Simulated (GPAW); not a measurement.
Troubleshooting GPAW: a failed run on KCrF3 (Pm-3m, 5 atoms in the cell). The aim is a self-consistent single point with DFT PBEsol, plane waves, GPAW PAW datasets PBEsol (made by gpaw-setup).

Cell that was meant: a = 4.1547 Å, b = 4.1547 Å, c = 4.1547 Å, α = 90.00°, β = 90.00°, γ = 90.00°.

Part of the input:

```python
            mode=PW(900),
            xc='PBEsol',
            kpts=(5, 5, 5),
            occupations={'name': 'gaussian', 'width': 0.1},
            nbands=-13,
            convergence={'forces': 0.001},
            symmetry={'symmorphic': False, 'tolerance': 0.0005},
```

Log, with long lists cut:

```
Input parameters:
  convergence: {forces: 0.001}
  kpts: [5 5 5]
  maxiter: 150
  mode: {ecut: 900.0000000000001,
         name: pw}
  nbands: -13
  occupations: {name: gaussian,
                width: 0.1}
  spinpol: True
  symmetry: {symmorphic: False,
             tolerance: 0.0005}
  xc: PBEsol

species:
  K:
    name: Potassium
    Z: 19.0
    valence: 9
    core: 10
    charge: 0.0
    file: K.PBEsol.gz

    # Using partial waves for K as LCAO basis

  Cr:
    name: Chromium
    Z: 24.0
    valence: 6
    core: 18
    charge: 0.0
    file: Cr.PBEsol.gz

    # Using partial waves for Cr as LCAO basis

  F:
    name: Fluorine
    Z: 9.0
    valence: 7
    core: 2
    charge: 0.0
    file: F.PBEsol.gz

    # Using partial waves for F as LCAO basis

Reference energy: -53031.589105  # eV

Spin-polarized calculation.
Initial magnetic moment: 3.000000

Convergence criteria:
 Maximum [total energy] change in last 3 cyles: 0.0005 eV / valence electron
 Maximum integral of absolute [dens]ity change: 0.0001 electrons / valence electron
 Maximum integral of absolute [eigenst]ate change: 4e-08 eV^2 / valence electron
 Maximum change in the atomic [forces] across last 2 cycles: 0.001 eV/Ang OR
Maximum error relative to the maximum force is below inf
 Maximum number of scf [iter]ations: 150

Symmetries present (total): 48
Symmetries with fractional translations: 0
125 k-points: 5 x 5 x 5 Monkhorst-Pack grid
10 k-points in the irreducible part of the Brillouin zone
       k-points in crystal coordinates                weights
   0:     0.00000000    0.00000000    0.00000000          1/125
   1:     0.20000000    0.00000000    0.00000000          6/125
   2:     0.20000000    0.20000000    0.00000000         12/125
   [... 7 lines left out ...]

Wave functions: Plane wave expansion
  Cutoff energy: 900.000 eV
  Number of coefficients (min, max): 4385, 4416
  Pulay-stress correction: 0.000000 eV/Ang^3 (de/decut=0.000000)

Traceback (most recent call last):
   [... frames left out ...]
ValueError: Unknown occupation number object name: gaussian
```

Task: From the messages shown, name the fault and mend the input.

Result: The fault is a value that the program does not know: the key `name` in `occupations` is valid, but 'gaussian' is not among the names it takes. To fix it, ask for Gaussian smearing as Methfessel-Paxton smearing of order 0. The program stopped before any SCF iteration.

An input that runs soundly differs in these lines (not the only fix; some lines may just follow from the change or write a value another way):
```diff
-            occupations={'name': 'gaussian', 'width': 0.1},
+            occupations={'name': 'methfessel-paxton', 'width': 0.1, 'order': 0},
```

With that input, the run converged in 18 iterations: free energy E − TS (from the program's reference atoms) -29.5855 eV; Fermi level (on the code's own zero) 5.74 eV; size of the cell's spin moment 4.00 μB; site moments (μB, in the program's spheres or projections) K 0.00, Cr 3.52, F 0.02, F 0.02, F 0.02 (DFT PBEsol, plane waves, GPAW PAW datasets PBEsol (made by gpaw-setup)).

On the sound input: the starting cell comes from a database of computed structures (which also holds hypothetical and non-ambient phases and stackings), without a prior relaxation at this level. Its lattice was rescaled by a random factor within 2.5 % of one. With one magnetic atom in the cell only a parallel order is possible. The cubic cell also leaves out the Jahn–Teller distortion that high-spin Cr²⁺ favours, so this is not the ground-state structure.
